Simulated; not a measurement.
We look at the energy change from cell B to cell A (net 1 O taken out and 1 Si taken out, other atoms rearranged, in a slab cell with eight atoms a plane). Reaction: cell B → cell A + SiO (gas). Negative: the products are lower in energy.

Cell A: a slab of composition Si63O2 built on Si (diamond, Fd-3m) (100), with 49 atoms on that crystal's sites, 65 atoms, rectangular cell of 15.47 × 7.74 Å (119.7 Å²), symmetry Pm within 0.02 Å, 11.1 Å thick under 15 Å of vacuum, in-plane vectors held at the crystal's; planes from bottom to top: Si3 | Si5 | Si8 × 5 | Si11O | Si4 | O, its two faces unlike (dipole correction applied); foreign atoms: O bound to 2 Si at 1.70 Å; O bound to 1 Si at 1.54 Å; spin state with PBE: run without spin, k-point mesh 2×3×1.
```yaml
crystal:
  lattice:
    - [15.47147, 0.00000, 0.00000]
    - [0.00000, 7.73573, 0.00000]
    - [0.00000, 0.00000, 26.38901]
  atoms:
    - { symbol: Si, position: [0.99090, 0.14598, 0.32783] }
    - { symbol: Si, position: [0.11833, 0.00799, 0.35105] }
    - { symbol: Si, position: [0.12358, 0.24666, 0.40847] }
    - { symbol: Si, position: [0.99820, 0.24223, 0.46022] }
    - { symbol: Si, position: [0.99835, 0.99321, 0.51219] }
    - { symbol: Si, position: [0.12651, 0.99931, 0.56110] }
    - { symbol: Si, position: [0.14560, 0.26504, 0.60579] }
    - { symbol: Si, position: [0.01942, 0.32556, 0.65973] }
    - { symbol: Si, position: [0.99496, 0.42992, 0.29862] }
    - { symbol: Si, position: [0.11480, 0.48872, 0.35345] }
    - { symbol: Si, position: [0.12063, 0.75244, 0.39971] }
    - { symbol: Si, position: [0.99865, 0.75443, 0.45445] }
    - { symbol: Si, position: [0.00160, 0.50157, 0.50581] }
    - { symbol: Si, position: [0.13106, 0.50895, 0.55282] }
    - { symbol: Si, position: [0.12675, 0.74523, 0.61085] }
    - { symbol: Si, position: [0.00186, 0.61144, 0.63994] }
    - { symbol: Si, position: [0.24975, 0.12890, 0.32989] }
    - { symbol: Si, position: [0.38117, 0.00790, 0.35100] }
    - { symbol: Si, position: [0.37587, 0.24668, 0.40843] }
    - { symbol: Si, position: [0.24975, 0.24597, 0.45709] }
    - { symbol: Si, position: [0.24978, 0.99286, 0.50752] }
    - { symbol: Si, position: [0.37304, 0.99939, 0.56110] }
    - { symbol: Si, position: [0.35410, 0.26513, 0.60587] }
    - { symbol: Si, position: [0.24972, 0.41964, 0.32053] }
    - { symbol: Si, position: [0.38465, 0.48869, 0.35344] }
    - { symbol: Si, position: [0.37884, 0.75243, 0.39970] }
    - { symbol: Si, position: [0.24974, 0.76025, 0.44773] }
    - { symbol: Si, position: [0.24982, 0.51311, 0.49866] }
    - { symbol: Si, position: [0.36857, 0.50864, 0.55274] }
    - { symbol: Si, position: [0.37296, 0.74499, 0.61074] }
    - { symbol: Si, position: [0.24992, 0.70609, 0.66136] }
    - { symbol: Si, position: [0.50860, 0.14583, 0.32779] }
    - { symbol: Si, position: [0.63514, 0.01260, 0.35159] }
    - { symbol: Si, position: [0.62656, 0.24478, 0.41141] }
    - { symbol: Si, position: [0.50127, 0.24215, 0.46015] }
    - { symbol: Si, position: [0.50113, 0.99318, 0.51214] }
    - { symbol: Si, position: [0.62288, 0.99057, 0.56772] }
    - { symbol: Si, position: [0.61070, 0.25742, 0.61337] }
    - { symbol: Si, position: [0.47985, 0.32477, 0.66029] }
    - { symbol: Si, position: [0.50448, 0.42978, 0.29863] }
    - { symbol: Si, position: [0.61996, 0.48804, 0.35598] }
    - { symbol: Si, position: [0.62608, 0.75498, 0.40175] }
    - { symbol: Si, position: [0.50086, 0.75434, 0.45442] }
    - { symbol: Si, position: [0.49807, 0.50140, 0.50576] }
    - { symbol: Si, position: [0.62339, 0.49685, 0.55638] }
    - { symbol: Si, position: [0.62994, 0.72813, 0.61568] }
    - { symbol: Si, position: [0.49763, 0.61052, 0.63996] }
    - { symbol: Si, position: [0.74979, 0.08458, 0.29542] }
    - { symbol: Si, position: [0.86440, 0.01258, 0.35163] }
    - { symbol: Si, position: [0.87290, 0.24470, 0.41147] }
    - { symbol: Si, position: [0.74969, 0.23874, 0.46261] }
    - { symbol: Si, position: [0.74966, 0.99213, 0.51544] }
    - { symbol: Si, position: [0.87648, 0.99050, 0.56767] }
    - { symbol: Si, position: [0.88834, 0.25754, 0.61320] }
    - { symbol: Si, position: [0.74945, 0.36600, 0.63903] }
    - { symbol: Si, position: [0.74976, 0.36719, 0.32970] }
    - { symbol: Si, position: [0.87953, 0.48792, 0.35607] }
    - { symbol: Si, position: [0.87339, 0.75498, 0.40179] }
    - { symbol: Si, position: [0.74970, 0.75351, 0.45573] }
    - { symbol: Si, position: [0.74976, 0.50105, 0.50631] }
    - { symbol: Si, position: [0.87623, 0.49699, 0.55633] }
    - { symbol: Si, position: [0.86936, 0.72808, 0.61560] }
    - { symbol: Si, position: [0.74969, 0.65033, 0.66659] }
    - { symbol: O, position: [0.24980, 0.26640, 0.62654] }
    - { symbol: O, position: [0.24994, 0.64815, 0.71728] }
```

Cell B: a slab of composition Si64O3 built on Si (diamond, Fd-3m) (100), with 50 atoms on that crystal's sites, 67 atoms, rectangular cell of 15.47 × 7.74 Å (119.7 Å²), symmetry Pm within 0.02 Å, 10.8 Å thick under 16 Å of vacuum, in-plane vectors held at the crystal's; planes from bottom to top: Si8 × 7 | Si7O2 | SiO, its two faces unlike (dipole correction applied); foreign atoms: two times O bound to 2 Si at 1.65–1.69 Å; O bound to 2 Si at 1.62–1.76 Å; spin state with PBE: run without spin, k-point mesh 2×3×1.
```
O3Si64
1.0
   15.47147     0.00000     0.00000
    0.00000     7.73573     0.00000
    0.00000     0.00000    26.40081
Si O
64 3
Direct
  0.00625   0.14365   0.32738
  0.13467   0.01399   0.35054
  0.12604   0.24383   0.41111
  0.00210   0.24670   0.46144
  0.99853   0.99599   0.51186
  0.12227   0.99345   0.56415
  0.11506   0.25446   0.61140
  0.98661   0.38685   0.63480
  0.00137   0.42944   0.30002
  0.11892   0.48782   0.35565
  0.12554   0.75669   0.40031
  0.00162   0.75656   0.45430
  0.00377   0.50693   0.50687
  0.13065   0.50151   0.55757
  0.11534   0.73938   0.61436
  0.99721   0.66519   0.66955
  0.25000   0.08816   0.29517
  0.36533   0.01399   0.35054
  0.37396   0.24383   0.41111
  0.25000   0.23888   0.46183
  0.25000   0.98993   0.51332
  0.37773   0.99345   0.56415
  0.38494   0.25446   0.61140
  0.25000   0.30549   0.70280
  0.25000   0.37047   0.32853
  0.38108   0.48782   0.35565
  0.37446   0.75669   0.40031
  0.25000   0.75586   0.45309
  0.25000   0.50588   0.50374
  0.36935   0.50151   0.55757
  0.38466   0.73938   0.61436
  0.25000   0.68289   0.65040
  0.49375   0.14365   0.32738
  0.62018   0.00791   0.35356
  0.62310   0.24959   0.41041
  0.49790   0.24670   0.46144
  0.50147   0.99599   0.51186
  0.62633   0.99536   0.56484
  0.64000   0.26202   0.61034
  0.51339   0.38685   0.63480
  0.49863   0.42944   0.30002
  0.61977   0.48719   0.35397
  0.62297   0.74884   0.40148
  0.49838   0.75656   0.45430
  0.49623   0.50693   0.50687
  0.62570   0.50581   0.55389
  0.61931   0.73685   0.61394
  0.50279   0.66519   0.66955
  0.75000   0.13932   0.33227
  0.87982   0.00791   0.35356
  0.87690   0.24959   0.41041
  0.75000   0.23810   0.45903
  0.75000   0.98812   0.51129
  0.87367   0.99536   0.56484
  0.86000   0.26202   0.61034
  0.75000   0.32671   0.66955
  0.75000   0.42436   0.31214
  0.88023   0.48719   0.35397
  0.87703   0.74884   0.40148
  0.75000   0.75281   0.45213
  0.75000   0.50068   0.50226
  0.87430   0.50581   0.55389
  0.88069   0.73685   0.61394
  0.75000   0.61588   0.63992
  0.16570   0.24115   0.66641
  0.33430   0.24115   0.66641
  0.25000   0.52950   0.69204
```

Reference: an isolated SiO molecule (singlet) in a box of 11 × 11 × 14 Å.

Computed with an electronic-structure code (plane waves, PAW), the program's default PAW set, cutoff 420 eV, 500 eV for r2SCAN. The structures are at rest with PBE, within the held lattices; other levels are single points on them. HSE06 runs on coarser k-point meshes, mended by the PBE difference between the two meshes. Neutral cells; Fermi-Dirac smearing of at most 0.05 eV in the solids, energies taken to zero width. The lattices are those relaxed with PBE or held as stated, so at other levels the solids can be strained, which adds to the spread. Larger cells are relaxed from a start prepared with the learned potential CHGNet, on a coarser mesh till forces fall under 0.03 eV/Å, which some starts already meet. A dispersion term (D3(BJ), or D4 for r2SCAN) was computed beside these levels and is taken off wherever the name lacks it. No zero-point or thermal terms. No structure search was made; lower ones may exist. No correction for cell size. The state moves with the level: A is free of partly filled levels with HSE06 but metallic or partly filled with PBE. Cell B has symmetry Pm within 0.02 Å and got no random move, so less symmetric positions, which may lie lower, weren't tried.

### Question
Predict the value from PBE.

### Answer
3.13 eV, for cell B → cell A + SiO (gas).

### Question
List the value at the remaining levels and say how far they part.

### Answer
```tsv
Functional	value (eV)	less PBE
r2SCAN	3.59	0.46
HSE06	3.54	0.41
```

The levels shown span 0.46 eV, from PBE (3.13) to r2SCAN (3.59).

The program is a code for electronic structure.
